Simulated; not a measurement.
Defect migration in wurtzite BeO: interstitial H, charge state -1. These are PBE, PAW (plane waves to 420 eV) values and carry that method's errors.

Cell of 72 host sites held at the relaxed PBE lattice; the Γ point alone; Fermi-Dirac width 0.01 eV, spin-restricted; finite-size errors left in. Energies are static. The charge state is imposed; whether it is stable for some Fermi level was not computed. Sites that were not tried may lie lower.

Barriers: single points on a 2×2×2 k-point mesh shifted by half a step along c at the bands' geometries (they differ from the bands' own by up to 0.15 eV, and are uncertain by about as much).

Relaxed starting cell (atoms counted from 1):

```
CELL_PARAMETERS angstrom
      8.13542     0.00000     0.00000
     -4.06771     7.04548     0.00000
      0.00000     0.00000     8.80898
ATOMIC_POSITIONS crystal
  Be 0.19311 0.09701 0.25352
  Be 0.22334 0.11212 0.74852
  Be 0.22317 0.44714 0.24540
  Be 0.22266 0.44611 0.74694
  Be 0.22316 0.77693 0.24541
  Be 0.22266 0.77745 0.74695
  Be 0.55623 0.11326 0.24722
  Be 0.55563 0.11204 0.75052
  Be 0.55624 0.44387 0.24722
  Be 0.55563 0.44448 0.75052
  Be 0.55297 0.77693 0.24540
  Be 0.55400 0.77745 0.74694
  Be 0.90310 0.09700 0.25351
  Be 0.88799 0.11212 0.74852
  Be 0.88684 0.44388 0.24722
  Be 0.88806 0.44448 0.75052
  Be 0.90318 0.80716 0.25357
  Be 0.88799 0.77676 0.74852
  Be 0.11066 0.22213 0.50092
  Be 0.11249 0.22576 0.99451
  Be 0.10994 0.55542 0.49659
  Be 0.11125 0.55608 0.99805
  Be 0.11067 0.88944 0.50093
  Be 0.11248 0.88761 0.99451
  Be 0.44661 0.22376 0.49972
  Be 0.44276 0.22183 0.00289
  Be 0.44469 0.55542 0.49659
  Be 0.44404 0.55608 0.99805
  Be 0.44468 0.89017 0.49659
  Be 0.44403 0.88886 0.99805
  Be 0.77635 0.22376 0.49971
  Be 0.77828 0.22183 0.00289
  Be 0.77635 0.55350 0.49971
  Be 0.77827 0.55733 0.00290
  Be 0.77797 0.88944 0.50092
  Be 0.77435 0.88762 0.99451
  O  0.22849 0.11470 0.44811
  O  0.22245 0.11167 0.93623
  O  0.22181 0.44442 0.43742
  O  0.22343 0.44765 0.93402
  O  0.22181 0.77830 0.43742
  O  0.22343 0.77668 0.93403
  O  0.55546 0.11171 0.43898
  O  0.55506 0.11092 0.93947
  O  0.55546 0.44465 0.43899
  O  0.55505 0.44504 0.93946
  O  0.55569 0.77829 0.43742
  O  0.55246 0.77668 0.93402
  O  0.88541 0.11470 0.44810
  O  0.88843 0.11167 0.93623
  O  0.88839 0.44465 0.43899
  O  0.88919 0.44504 0.93946
  O  0.88541 0.77162 0.44810
  O  0.88843 0.77765 0.93622
  O  0.11883 0.23846 0.17683
  O  0.11133 0.22346 0.68997
  O  0.11167 0.55629 0.18711
  O  0.11023 0.55557 0.68667
  O  0.11882 0.88127 0.17683
  O  0.11133 0.88877 0.68998
  O  0.44302 0.22195 0.18959
  O  0.44628 0.22359 0.69065
  O  0.44382 0.55629 0.18711
  O  0.44454 0.55557 0.68667
  O  0.44381 0.88843 0.18711
  O  0.44454 0.88987 0.68668
  O  0.77814 0.22195 0.18959
  O  0.77652 0.22359 0.69064
  O  0.77811 0.55702 0.18958
  O  0.77652 0.55383 0.69064
  O  0.76166 0.88127 0.17682
  O  0.77665 0.88878 0.68997
  H  0.99979 0.00037 0.30948
```
Cell charge -1.

End state 1 differs by these moves (Å; atoms that move under 0.08 Å are left out):

```
atom  element     Δx     Δy     Δz
----  -------  -----  -----  -----
1          Be   0.20   0.11  -0.10
13         Be  -0.20   0.11  -0.10
17         Be   0.00  -0.23  -0.10
19         Be   0.00  -0.20   0.00
23         Be  -0.17   0.10   0.00
35         Be   0.17   0.10   0.00
37          O   0.06   0.03  -0.21
49          O  -0.06   0.03  -0.21
53          O   0.00  -0.07  -0.21
55          O   0.00  -0.11   0.06
59          O  -0.09   0.05   0.06
71          O   0.09   0.05   0.06
73          H   0.00   0.00   2.18
```

Q: What is the computed forward and backward barriers to end state 1 (PBE, PAW)?

A: forward 1.84 eV, backward 1.84 eV; at the saddle point atom 73 has neighbours Be at 1.58, Be at 1.59, Be at 1.61, Be at 2.09, 2 Be at 2.10; 3 O at 1.84 Å. The saddle point's order was not checked, and it lies on a symmetry element of the cell, where a band can be held.

End state 2 differs by these moves (Å; atoms that move under 0.08 Å are left out):

```
atom  element     Δx     Δy     Δz
----  -------  -----  -----  -----
1          Be   0.18   0.11  -0.06
7          Be   0.18  -0.12   0.06
11         Be   0.02   0.21   0.07
13         Be  -0.35   0.00   0.00
17         Be   0.02  -0.21  -0.07
37          O  -0.04  -0.02  -0.08
43          O  -0.04   0.02   0.08
47          O   0.00  -0.05   0.09
49          O   0.08   0.00   0.00
53          O   0.00   0.05  -0.09
55          O  -0.01  -0.12   0.11
59          O  -0.09   0.05   0.09
65          O  -0.09  -0.05  -0.09
67          O  -0.01   0.12  -0.11
71          O   0.20   0.00   0.00
73          H  -2.71   0.00   0.00
```

Q: Estimate the forward and backward barriers to end state 2 that PBE, PAW returns for this input.

A: forward 1.22 eV, backward 1.22 eV; at the saddle point atom 73 has neighbours Be at 1.29, Be at 1.46; O at 1.81, O at 1.98 Å. The saddle point's order was not checked, and it lies on a symmetry element of the cell, where a band can be held.
